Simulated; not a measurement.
Here is the system:

```
CELL_PARAMETERS angstrom
      0.00000     3.20463     3.10849
      3.20463     0.00000     3.10849
      3.20463     3.20463     0.00000
ATOMIC_POSITIONS crystal
  Sn 0.00000 0.00000 0.00000
  Te 0.50000 0.50000 0.50000
```

No spin polarisation.

All numbers come from plane-wave PAW DFT at the PBE level (unnamed code 420 eV), scalar-relativistic without spin-orbit coupling. k-mesh 13×13×13 (Γ-centred); smearing 0.05 eV (Fermi–Dirac).

Predict the stress and space group.

The stress (xx, yy, zz, yz, xz, xy; compression positive) is (0.09, 0.09, 4.18, 0.00, 0.00, 0.00) GPa and the space group is I4/mmm (No. 139).

The cells carry an imposed strain or load. Whether these cells are dynamically stable was not tested. The cell was made from SnTe in the rock salt structure (space group Fm-3m, No. 225) by this change: uniaxial strain ε_zz = −3.00 %.
